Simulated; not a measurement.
Functionals compared on Cl on the 1x1 (100) surface of rock-salt MgO (cut with top plane Mg + O), one in a 2x2 cell, started at the site 'top Mg', in the program (plane waves, PAW). The structure was relaxed with PBE; the other rows are single points on it, each with its references at the same level. Cutoff 420 eV (500 eV for r2SCAN). The points keep PBE's geometry, so the relaxation of a polaron and the settling of charge on one site are left out.

Set-up: 33 atoms, 6.4 Å thick at the start under the adsorbate (thin: gaps and levels are the slab's own); mesh 3x3x1; 0.01 eV smearing; dipole correction on; 16 atoms held, the rest relaxed; held to the start's symmetry, so lower structures may exist; spin-polarised, ending with about 1.0 μB a cell, a value that depends on the mesh; orders that need a larger cell were not tried, no spin-orbit, no U, no dispersion correction. The slab shows no gap on its mesh. These notes are the PBE run's. RPBE: The program's check for a lower electronic state was not made. r2SCAN: The program's check for a lower electronic state was not made. Adsorption energies are against ½ Cl2(g). A negative adsorption energy means that the adsorbate is more stable on the surface than in its reference.

```json
[
 {"functional": "PBE", "adsorption energy (eV)": "0.49"},
 {"functional": "RPBE", "adsorption energy (eV)": "0.51"},
 {"functional": "r2SCAN", "adsorption energy (eV)": "0.50"}
]
```

The program is a quantum-chemistry and plane-wave code.
